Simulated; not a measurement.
# KBr, response to strain

Consider KBr in the rock salt structure (space group Fm-3m, No. 225; a = 6.5491 Å). Axes: x, y, z lie along the cube axes.

Strains are applied to the cell and any free atomic positions relax; under biaxial strain the out-of-plane vector relaxes too.

All numbers come from Kohn–Sham DFT with the PBEsol functional, run with PAW and 420 eV plane waves, spin-orbit coupling left out.

Notes on the quantities. energy relative to the base: free energy F; pressure: mean of the normal stresses, compression positive. The base keeps a small leftover pressure, which shifts the reference height for the ratio −ε⊥/ε∥: the ratio's jump between −1 % and +1 % strain is an artefact of this, not a property of KBr.

```csv
case,energy relative to the base,ratio −ε⊥/ε∥,electron mass,pressure
base,0 meV/atom,–,0.37 mₑ (at Γ),0.01 GPa
"biaxial strain −3.00 %, plane normal [001], relaxed out of plane",+9.2 meV/atom,0.27,"0.34 mₑ out of plane, 0.37 mₑ in plane (at Γ)",___
"biaxial strain −2.50 %, plane normal [001], relaxed out of plane",+6.3 meV/atom,0.27,"0.34 mₑ out of plane, 0.37 mₑ in plane (at Γ)",0.82 GPa
"biaxial strain −2.00 %, plane normal [001], relaxed out of plane",+3.9 meV/atom,0.27,"0.35 mₑ out of plane, 0.37 mₑ in plane (at Γ)",0.63 GPa
"biaxial strain −1.00 %, plane normal [001], relaxed out of plane",___,0.29,0.37 mₑ (at Γ),0.30 GPa
"biaxial strain −0.50 %, plane normal [001], relaxed out of plane",+0.2 meV/atom,–,0.37 mₑ (at Γ),0.14 GPa
"biaxial strain +1.00 %, plane normal [001], relaxed out of plane",+0.8 meV/atom,0.24,0.37 mₑ (at Γ),-0.24 GPa
"biaxial strain +1.50 %, plane normal [001], relaxed out of plane",+1.8 meV/atom,0.24,0.37 mₑ (at Γ),-0.35 GPa
"biaxial strain +2.00 %, plane normal [001], relaxed out of plane",___,0.25,–,-0.45 GPa
"biaxial strain +3.00 %, plane normal [001], relaxed out of plane",+6.8 meV/atom,0.25,"0.40 mₑ out of plane, 0.37 mₑ in plane (at Γ)",-0.63 GPa
```

### Question
What belongs in the blanks?

### Answer

- biaxial strain −3.00 %, plane normal [001], relaxed out of plane, pressure: 1.02 GPa
- biaxial strain −1.00 %, plane normal [001], relaxed out of plane, energy relative to the base: +1.0 meV/atom
- biaxial strain +2.00 %, plane normal [001], relaxed out of plane, energy relative to the base: +3.1 meV/atom

The levels and masses belong to the bands next to the band gap. Effective masses come from finite differences of ±0.01 Å⁻¹. Stability against distortions was not tested.
